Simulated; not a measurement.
OH on the 1x1 (0001) surface of hcp Ru, one in a 2x2 cell, started at the site 'hollow Ru-Ru-Ru'

Level of theory: PBE (plane waves to 420 eV, PAW).

Set-up: 18 atoms, 6.3 Å thick at the start under the adsorbate (thin: gaps and levels are the slab's own); mesh 6x6x1; 0.1 eV smearing; dipole correction on; 8 atoms held, the rest relaxed; no symmetry held; no spin, no spin-orbit, no U, no dispersion correction. At the end it is bonded to 3 Ru. In PBE it is, or lies within 0.03 eV of, the lowest of the starts that converged.

| Property | Value |
|---|---|
| adsorption energy against H2O(g) − ½ H2(g) | -0.11 eV |
| work function of the top face | 3.34 eV |
| change of the work function | -1.66 eV |
| change of the step from the bottom to the top vacuum level, against the clean slab | -1.62 eV |
| energy released by relaxation | 0.16 eV |
| height of the binding atom over the mean of the host atoms within 0.3 Å of the top one | 1.588 Å |
| nearest host atoms of the binding atom | Ru at 2.20 Å, Ru at 2.20 Å, Ru at 2.21 Å |
| largest move of a host atom | 0.05 Å |
| cost | about 20 core-minutes (a rough figure) |

A negative adsorption energy means that the adsorbate is more stable on the surface than in its reference.
